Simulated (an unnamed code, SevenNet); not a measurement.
For Ca(OH)₂ (P-3m1, No. 164), the machine-learned potential SevenNet-0 (trained on PBE and PBE+U data) gives:

- lattice parameter a = 3.625 Å
- c axis length = 4.965 Å

What does HSE06 (unnamed code, plane waves, PAW) give for the same quantities?


- lattice constant a: 3.599 Å (drops by 0.7 %)
- lattice parameter c: 4.985 Å (grows by 0.4 %)

Changes are worked out from the printed values.

Unless a cell is named, each level is at its own relaxed cell (SevenNet-0 11.30, HSE06 11.19 Å³/atom).

Caveats: the relaxation could not lower the start's symmetry, so the cell can be a saddle point above a distorted one (SevenNet-0, HSE06). The unnamed code's density-functional and Hartree–Fock values are scalar-relativistic unless marked +SOC, with PAW data made under PBE.
